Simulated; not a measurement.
We consider 1T (CdI2-type) MgI2, described by PBE0-D3(BJ) (plane waves, PAW).

The cell is the one relaxed with PBE-D3(BJ): a = b = 4.124 Å, c = 6.834 Å, α = β = 90.00°, γ = 120.00°.

Q: Estimate the interlayer binding energy that the calculation returns.

A: 
- interlayer binding energy = 16.3 meV/Å²

Spin–orbit coupling is not included.

The program is a code for electronic structure.
